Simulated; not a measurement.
# What ↑↓ start, q = (1/2, 1/2, 1/2), 4 atoms does to MnPd

Take MnPd (space group P4/mmm, No. 123; a = 2.9264 Å, c = 3.3672 Å; ferromagnetic) as the base.

It is then changed as follows: the moments start antiparallel in the pattern ↑↓ in a 4-atom cell (cell doubled with q = (1/2, 1/2, 1/2) in the reciprocal basis of the base), and the cell is relaxed again.

All numbers come from PBEsol (PAW; 420 eV plane waves; no SOC). Settings: 17×17×17 k-points, 0.05 eV Fermi–Dirac smearing, for the changed cell.

The volume per atom drops by 0.48 Å³ to 13.94 Å³ and the space group (of the atoms, moments ignored) stays P4/mmm (No. 123). The shortest interatomic distance increases by 0.003 Å (2.668 Å → 2.671 Å) and the energy shrinks by 0.10 eV/atom (to 0.01 eV only: unlike meshes or grids). The band gap remains zero and the magnetic state goes from ferromagnetic to antiferromagnetic (moments cancel). The largest site moment decreases by 0.236 μB (3.85 μB → 3.62 μB).

Final structure:

```
MnPd
1.0
   -1.96022     1.96022     3.62760
    1.96022    -1.96022     3.62760
    1.96022     1.96022    -3.62760
Mn Pd
2 2
Cartesian
  0.00000   0.00000   0.00000
  0.00000   0.00000   3.62760
  0.00000   1.96022   1.81380
  1.96022   0.00000   1.81380
```

The magnetic state is the one reached from the starting moments; the real material's order can differ, and small cells can't hold many antiferromagnetic ones. Stability against distortions was not tested.
